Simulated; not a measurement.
Starting structure for CH3 on monolayer 1H MoS2, one in a 3x3 cell, started at the site 'bridge S-S (span 3.2 Å)'.

Host crystal: monolayer 1H MoS2, with a band gap (PBE, scalar-relativistic without spin-orbit coupling).

```xyz
31
Lattice="9.5540 0.0000 0.0000 -4.7770 8.2740 0.0000 0.0000 0.0000 22.5000" Properties=species:S:1:pos:R:3 pbc="T T T"
Mo     0.0000     1.8387    11.2500
Mo    -1.5923     4.5967    11.2500
Mo    -3.1847     7.3546    11.2500
Mo     3.1847     1.8387    11.2500
Mo     1.5923     4.5967    11.2500
Mo     0.0000     7.3546    11.2500
Mo     6.3693     1.8387    11.2500
Mo     4.7770     4.5967    11.2500
Mo     3.1847     7.3546    11.2500
S      1.5923     0.9193    12.8127
S      0.0000     3.6773    12.8127
S     -1.5923     6.4353    12.8127
S      4.7770     0.9193    12.8127
S      3.1847     3.6773    12.8127
S      1.5923     6.4353    12.8127
S      7.9616     0.9193    12.8127
S      6.3693     3.6773    12.8127
S      4.7770     6.4353    12.8127
S      1.5923     0.9193     9.6873
S      0.0000     3.6773     9.6873
S     -1.5923     6.4353     9.6873
S      4.7770     0.9193     9.6873
S      3.1847     3.6773     9.6873
S      1.5923     6.4353     9.6873
S      7.9616     0.9193     9.6873
S      6.3693     3.6773     9.6873
S      4.7770     6.4353     9.6873
C     -0.7962     2.2983    13.8927
H      0.2338     2.2983    14.2627
H     -1.3112     3.1903    14.2627
H     -1.3112     1.4063    14.2627
```

These are PBE (plane waves to 420 eV, PAW) values and carry that method's errors.

Model: 31-atom slab, 2x2x1 mesh, Fermi-Dirac 0.01 eV, dipole correction, 1 atoms held, the rest relaxed; start symmetry kept, larger cells not searched; spin-polarised, no spin-orbit, no U, no dispersion correction. Held atoms (counted from 1): 5.

Q: Which atoms move most when this structure relaxes, how far, and what energy is gained?

A: the energy falls by 5.75 eV. The run ends with a moment of 0.0 μB a cell: the 1 μB started on C was not kept. The cell has an odd number of electrons, and on this coarse mesh the highest occupied band is filled at some k-points and empty at others, so the zero moment may be an effect of the mesh. At the end CH3 is bonded to S. In PBE it is, or lies within 0.03 eV of, the lowest of the starts that converged. Moves over a fifth of the largest (Å, atoms counted from 1):

| atom | Δx | Δy | Δz |
|---|---|---|---|
| H29 | -0.81 | -1.61 | 0.56 |
| C28 | -0.80 | -1.38 | 0.60 |
| H31 | -0.99 | -1.25 | 0.56 |
| H30 | -0.59 | -1.27 | 0.56 |

Path of the relaxation:

```tsv
step	E − E_final (eV)	largest force component (eV/Å)
1	5.750	5.240
4	1.563	1.580
6	0.784	0.665
9	0.232	0.557
12	0.124	0.273
15	0.033	0.476
18	0.006	0.162
21	0.000	0.012
```
